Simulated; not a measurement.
A 65-atom cell of Na interstitial in bulk hexagonal BN (AA'), charge +1, off equilibrium (a step of a relaxation). Method: PBE-D3(BJ), PAW (plane waves to 420 eV). 2×2×3 Γ-centred k-points, no spin polarisation. The relaxation began from the geometry relaxed at the charge before, with small random moves. The cell is only two layers thick, and its layers have slid out of the host's AA' stacking: here boron lies over boron, not over nitrogen. Other starts of this defect can end lower.

```
65
Lattice="10.026 0.000 0.000 -5.013 8.683 0.000 0.000 0.000 6.621" Properties=species:S:1:pos:R:3 pbc="T T T"
B      0.616     1.136     1.777
B      0.658     1.107     4.793
N     -0.632     1.813     4.835
N      1.879     0.347     1.764
B     -0.628     3.285     1.637
B     -0.619     3.286     4.908
N     -1.868     3.994     4.960
N      0.657     2.567     1.660
B     -1.868     5.441     1.672
B     -1.876     5.443     4.940
N     -3.104     6.142     4.846
N     -0.623     4.713     1.648
B     -3.144     7.630     1.770
B     -3.141     7.607     4.794
N     -4.333     8.350     4.697
N     -1.889     6.894     1.708
B      3.114     1.076     1.685
B      3.122     1.071     4.930
N      1.915     1.801     4.948
N      4.395     0.376     1.649
B      1.892     3.270     1.660
B      1.891     3.264     4.949
N      0.636     3.997     4.955
N      3.134     2.548     1.655
B      0.628     5.437     1.672
B      0.641     5.441     4.936
N     -0.619     6.168     4.958
N      1.890     4.715     1.680
B     -0.619     7.613     1.665
B     -0.623     7.610     4.946
N     -1.856     8.341     4.899
N      0.630     6.889     1.674
B      5.644     1.094     1.673
B      5.650     1.100     4.944
N      4.390     1.820     4.961
N      6.922     0.371     1.716
B      4.395     3.273     1.676
B      4.389     3.267     4.939
N      3.147     3.992     4.933
N      5.643     2.545     1.650
B      3.138     5.440     1.789
B      3.140     5.437     4.825
N      1.884     6.160     4.866
N      4.390     4.714     1.748
B      1.860     7.589     1.765
B      1.879     7.649     4.833
N      0.630     8.334     4.935
N      3.148     6.858     1.930
B      8.135     1.095     1.758
B      8.149     1.069     4.803
N      6.899     1.804     4.901
N      9.439     0.391     1.896
B      6.897     3.269     1.656
B      6.901     3.265     4.954
N      5.652     3.992     4.934
N      8.149     2.515     1.695
B      5.682     5.459     1.789
B      5.653     5.461     4.801
N      4.369     6.173     4.690
N      6.897     4.713     1.675
B      4.398     7.627     2.334
B      4.362     7.605     4.322
N      3.135     8.339     4.736
N      5.640     6.849     1.909
Na    -0.610    -1.066    -0.040
```

### Question
Which atoms (counted from 1) feel the largest forces, and how much energy is released by the end of this relaxation?

### Answer

```json
[
 {"atom": "B61", "Fx": "0.08", "Fy": "-0.76", "Fz": "-4.02", "size (eV/Å)": "4.10"},
 {"atom": "B62", "Fx": "1.00", "Fy": "0.50", "Fz": "2.84", "size (eV/Å)": "3.05"},
 {"atom": "N15", "Fx": "-2.73", "Fy": "-0.82", "Fz": "-1.09", "size (eV/Å)": "3.05"},
 {"atom": "N64", "Fx": "0.03", "Fy": "2.88", "Fz": "0.88", "size (eV/Å)": "3.01"},
 {"atom": "B57", "Fx": "-1.49", "Fy": "-2.37", "Fz": "-0.09", "size (eV/Å)": "2.80"},
 {"atom": "B14", "Fx": "2.55", "Fy": "-0.38", "Fz": "0.19", "size (eV/Å)": "2.59"}
]
```
Relaxation lowers the energy by 1.67 eV.
